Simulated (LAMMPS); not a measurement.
Liquid SiC at 4640 K and zero pressure, started from the melt, with several potentials, in cells of their own sizes.

Interatomic potentials used:
- MEAM SiC.meam: classical MD, pair style meam, file SiC.meam (LAMMPS)
- SiC.edip: classical MD, pair style edip/multi, file SiC.edip (LAMMPS)
- SiC.gw: classical MD, pair style gw, file SiC.gw (LAMMPS)
- SiC.vashishta: classical MD, pair style vashishta, file SiC.vashishta (LAMMPS); P. Vashishta, R. K. Kalia, A. Nakano, and J. P. Rino. J. Appl. Phys. 101, 103515 (2007).
- SiCGe.tersoff-Si(D)-C: classical MD, pair style tersoff, file SiCGe.tersoff (SiCGe.tersoff-Si(D)-C) (LAMMPS); Tersoff, Phys Rev B, 39, 5566 (1989)
- SiC_Erhart-Albe.tersoff: classical MD, pair style tersoff, file SiC_Erhart-Albe.tersoff (LAMMPS); Erhart and Albe, Phys Rev B, 71, 035211 (2005)

```csv
potential,state,volume,"first peak of g(r), C-Si",coordination number of C by Si,self-diffusion coefficient of C (not corrected for cell size),viscosity,mean frequency of the velocity spectrum (diffusive part included),rough cost (ms per atom and simulated ps)…
SiC.edip,liquid,16.78 ± 0.06 Å³/atom,"1.98 Å, height 3.0",2.43 (counted to 2.54 Å),(3.17 ± 0.07) × 10^-4 cm²/s,0.66 ± 0.02 mPa s,14.0 THz,3 to 10
MEAM SiC.meam,liquid,14.08 ± 0.03 Å³/atom,"2.13 Å, height 3.4",3.71 (counted to 2.78 Å),(1.11 ± 0.06) × 10^-4 cm²/s,-,18.5 THz,3 to 10
SiC.gw,liquid,13.51 ± 0.04 Å³/atom,"1.91 Å, height 4.5",3.32 (counted to 2.46 Å),(1.23 ± 0.06) × 10^-4 cm²/s,-,15.3 THz,3 to 10
SiCGe.tersoff-Si(D)-C,liquid,15.37 ± 0.05 Å³/atom,"1.86 Å, height 2.6",1.60 (counted to 2.38 Å),(3.5 ± 0.1) × 10^-5 cm²/s,6.9 ± 0.8 mPa s,-,3 to 10
SiC_Erhart-Albe.tersoff,liquid,18.18 ± 0.07 Å³/atom,"1.89 Å, height 3.3",1.72 (counted to 2.42 Å),(3.8 ± 0.2) × 10^-5 cm²/s,-,17.1 THz,3 to 10
SiC.vashishta,liquid,19.19 ± 0.09 Å³/atom,"1.84 Å, height 5.0",-,(4.18 ± 0.08) × 10^-4 cm²/s,0.70 ± 0.06 mPa s,10.9 THz,3 to 10
```

Costs are rough: whole-run CPU time with set-up and analysis, from shared machines, in bands a factor of about three wide.

Caution: at ambient pressure real SiC sublimes or decomposes before or as it melts, so this liquid is the model's.

Caution (rows SiC.edip; SiCGe.tersoff-Si(D)-C; SiC_Erhart-Albe.tersoff; SiC.vashishta): a run this short can hold a crystal over, or a liquid under, the potential's own melting point, which these runs don't give.

Caution (row SiC.vashishta): enthalpy drifts during the constant-pressure average: a transition or slow ageing; fluctuation values are void.

States go by the mean squared displacement: a species diffuses where it passes 1.5 Å², still rises and gives D over 1e-6 cm²/s; a crystal has left its structure where atoms lie 0.35 Å off their sites on average or a cubic box changes its shape by 3 %, or the axial ratios of another lie 8 % off the starting cell's, which the potential's own relaxation can also do.

Errors of D are the spread over four groups of atoms in one short run; a floor of about 5 %, a picked value, is safer.

The ± values are statistical; the model's systematic error is not in them.
